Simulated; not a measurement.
**NaCl, response to strain**

The reference is NaCl in the rock salt structure (space group Fm-3m, No. 225).

```yaml
crystal:
  lattice:
    - [0.00000, 2.84777, 2.84777]
    - [2.84777, 0.00000, 2.84777]
    - [2.84777, 2.84777, 0.00000]
  atoms:
    - { symbol: Na, position: [0.00000, 0.00000, 0.00000] }
    - { symbol: Cl, position: [0.50000, 0.50000, 0.50000] }
```

Cartesian axes are those of the cell as printed.

Strains are applied to the cell and any free atomic positions relax; under biaxial strain the out-of-plane vector relaxes too.

All numbers come from an electronic-structure code, PBE, PAW, cutoff 420 eV, scalar-relativistic without spin-orbit coupling.

Candidates:
(a) biaxial strain +0.83 %, plane normal [111], relaxed out of plane
(b) biaxial strain +2.50 %, plane normal [111], relaxed out of plane
(c) biaxial strain −1.25 %, plane normal [111], relaxed out of plane
(d) biaxial strain +1.25 %, plane normal [111], relaxed out of plane

Q: Order them by out-of-plane strain, lowest first.

A: (b) biaxial strain +2.50 %, plane normal [111], relaxed out of plane (-1.92 %), (d) biaxial strain +1.25 %, plane normal [111], relaxed out of plane (-0.95 %), (a) biaxial strain +0.83 %, plane normal [111], relaxed out of plane (-0.63 %), (c) biaxial strain −1.25 %, plane normal [111], relaxed out of plane (+0.97 %)

Whether these cells are dynamically stable was not tested.
